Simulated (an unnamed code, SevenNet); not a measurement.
Trigonal (anti-CdI2-type) Ta₂C: properties by level of theory

```
level (code)              lattice constant a (Å)  c axis length (Å)
------------------------  ----------------------  -----------------
SevenNet-l3i5 (SevenNet)                   3.129                  ?
PBEsol (unnamed code)                            3.095              4.921
PBE-D3(BJ) (unnamed code)                        3.097              4.923
PBE-D4 (unnamed code)                                ?              4.940
r²SCAN-D4 (unnamed code)                             ?              4.936
r²SCAN+rVV10 (unnamed code)                      3.103              4.932
```

**Question.** What belongs in the gaps?

**Answer.** 
- SevenNet-l3i5 (SevenNet), c axis length (Å): 4.965
- PBE-D4 (unnamed code), lattice constant a (Å): 3.109
- r²SCAN-D4 (unnamed code), lattice constant a (Å): 3.106

Caveats: the unnamed code's density-functional and Hartree–Fock values are scalar-relativistic unless marked +SOC, with PAW data made under PBE.

The computed numbers hold no vibrational or temperature effects.
